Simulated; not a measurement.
Structures of equal composition on the (100) surface of rock-salt TiN: a layer of Al, one atom over each N; a layer of Al, one atom over each Ti. The slabs share one bottom face, and each structure is named by its start. These are constructed structures in small cells; real faces may alloy, dewet or reconstruct in larger ones, and not all known structures of the face are among them. Slabs of about 13 Å with all that they carry, Fermi-Dirac smearing of 0.1 eV. Bottom of the slabs: a bare face, its two planes held. Relaxed from the named starts with such symmetry as they have, on meshes of like density; energies extrapolated to zero smearing; no spin-orbit coupling, no U. Spin-polarised runs, if any, are marked in brackets, and their order is one that fits the cell; the others ran without spin.

Host crystal: rock-salt TiN, a metal or without a clear band gap (PBE).

All values below come from PBE (plane waves to 420 eV, PAW).

### Question
Put the candidates in order of energy per 1x1 cell, lowest first, for PBE.

### Answer
a layer of Al, one atom over each N (0.000 eV), a layer of Al, one atom over each Ti (0.749 eV)
